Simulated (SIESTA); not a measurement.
**Variants of one calculation on the (100) slab of CoSi2 (cut from a parent of space group no. 225; 12 atoms in the cell)**

```
CoSi2
1.0
    3.73458     0.00000     0.00000
   -3.73458     3.73458     0.00000
    0.00000     0.00000    23.29750
Co Si
4 8
Cartesian
  0.00000   0.00000  10.98470
  1.86729   1.86729   8.32820
  0.00000   0.00000  16.29751
  1.86729   1.86729  13.64111
  1.86729   0.00000   6.99999
  0.00000   1.86729   6.99999
  0.00000   1.86729   9.65639
  1.86729   0.00000   9.65639
  1.86729   0.00000  12.31289
  0.00000   1.86729  12.31289
  0.00000   1.86729  14.96930
  1.86729   0.00000  14.96930
```

Base run A: LDA PW92, numerical atomic orbitals TZP, PseudoDojo LDA standard norm-conserving potentials (rewritten from UPF to PSML) (SIESTA), self-consistent single point.

Its settings: XC.functional = LDA; XC.authors = PW92; potentials = PseudoDojo LDA standard; PAO.BasisSize = TZP; PAO.EnergyShift = 0.01 Ry; MeshCutoff = 300 Ry; kgrid.MonkhorstPack = 9 9 1; OccupationFunction = MP; OccupationMPOrder = 0; ElectronicTemperature = 272 meV; Slab.DipoleCorrection = vacuum; MaxSCFIterations = 150; SCF.Mixer.Method = Pulay; SCF.Mixer.Weight = 0.1; SCF.Mixer.History = 6; SCF.DM.Tolerance = 1.0E-05.

The starting cell comes from a database of computed structures (which also holds hypothetical and non-ambient phases and stackings), without a prior relaxation at this level. The slab is cut from that crystal, and its faces are unrelaxed. Its lattice was rescaled in the plane by a random factor within 2.5 % of one. Spin polarisation is off. Values carry the incompleteness of an atom-centred basis. In the base run, forces exceed 1 eV/Å.

ΔF is the free energy per atom less that of run A. A dash stands where there is no value to compare (another energy zero or no entropy term, no result, no spin, no clean gap, or a mesh too coarse for one). Absolute energies have different zeros for different potentials, functionals, Hubbard and dispersion terms and are not compared across them.

```json
[
 {"run": "A", "change": "base", "ΔF (meV/atom)": "0.00", "largest force (eV/Å)": "2.024"},
 {"run": "B", "change": "lattice scaled in the plane by 1.03; MeshCutoff: 300 Ry → 180 Ry", "ΔF (meV/atom)": "58.5", "largest force (eV/Å)": "2.575"},
 {"run": "C", "change": "SCF.DM.Tolerance: 1.0E-05 → default; SCF.DM.Converge: default → false; SCF.H.Converge: default → false; SCF.FreeE.Converge: default → true; SCF.FreeE.Tolerance: default → 1.0E-03 eV", "ΔF (meV/atom)": "0.02", "largest force (eV/Å)": "2.030"},
 {"run": "D", "change": "MeshCutoff: 300 Ry → 345 Ry", "ΔF (meV/atom)": "-0.02", "largest force (eV/Å)": "2.020"},
 {"run": "E", "change": "XC.functional: LDA → GGA; XC.authors: PW92 → WC; pseudopotentials: PseudoDojo LDA standard → PseudoDojo PBE standard [GGA WC]", "ΔF (meV/atom)": "–", "largest force (eV/Å)": "1.478"},
 {"run": "F", "change": "XC.functional: LDA → VDW; XC.authors: PW92 → LMKLL; pseudopotentials: PseudoDojo LDA standard → PseudoDojo PBE standard [VDW LMKLL]", "ΔF (meV/atom)": "–", "largest force (eV/Å)": "1.138"},
 {"run": "G", "change": "vacuum of 8 angstrom (first run: 14 Å); Slab.DipoleCorrection: vacuum → default", "ΔF (meV/atom)": "-1.33", "largest force (eV/Å)": "1.979"},
 {"run": "H", "change": "ElectronicTemperature: 272 meV → 100 meV", "ΔF (meV/atom)": "8.9", "largest force (eV/Å)": "2.082"},
 {"run": "I", "change": "PAO.SplitNorm: default → 0.15", "ΔF (meV/atom)": "0.00", "largest force (eV/Å)": "2.024"},
 {"run": "J", "change": "Diag.Algorithm: default → QR", "ΔF (meV/atom)": "0.00", "largest force (eV/Å)": "2.024"}
]
```

Run G against A: The free energy goes down by 1.3 meV/atom and the largest force goes from 2.024 to 1.979 eV/Å.

Run E against A: The largest force goes from 2.024 to 1.478 eV/Å.

Run F against A: The largest force goes from 2.024 to 1.138 eV/Å.
